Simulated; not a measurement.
## By hand: energy of the reaction between neutral defects in AlN (wurtzite, P6₃mc)

Subject: the energy of the reaction between neutral defects in AlN (wurtzite, P6₃mc). Reaction: cell B + Al (fcc) → cell A. The sign is products less reactants.

A: a supercell of 72 sites of AlN (wurtzite, P6₃mc) with Mg off the lattice sites (6 N at 2.05–2.34 Å and 6 Al at 2.33–2.44 Å); spin state with PBE: run without spin.

B: a supercell of 72 sites of AlN (wurtzite, P6₃mc) with Mg on an Al site (4 N at 2.04–2.06 Å); partly filled levels (a metallic host or states in the gap) with PBE; an odd number of electrons; spin state with PBE: net moment 0.9 μB a cell.

Setting: static, neutral cells (PAW) whose structures rest at the PBE level. The program runs with its default PAW set. Other levels take these structures. The lattices are those relaxed with PBE, so at other levels the solids can be strained. Larger cells are relaxed from a start prepared with the learned potential CHGNet, on a coarser mesh till forces fall under 0.03 eV/Å, which some starts already meet. A dispersion term (D3(BJ), or D4 for r2SCAN) was computed beside these levels and is taken off wherever the name lacks it. Spin states are those reached from the starting moments, not proven ground states. Cell A has symmetry P3m1 within 0.02 Å and got no random move, so less symmetric positions, which may lie lower, weren't tried.

Total energies of the cells in eV, at zero smearing width. They compare only within one column; the weights balance every element.

```tsv
cell	atoms	weight	r2SCAN
A: AlN:Mg_i	73	+1	-35342.25499
B: AlN:Mg_Al	72	−1	-34807.64372
Al (fcc)	1	−1	-540.40590
```

r2SCAN: (-35342.25499) − (-34807.64372) − (-540.40590) = 5.795 eV.

What follows from the r2SCAN value: Per mole of the reaction as written, 5.795 eV × 96.485 = 559.1 kJ.
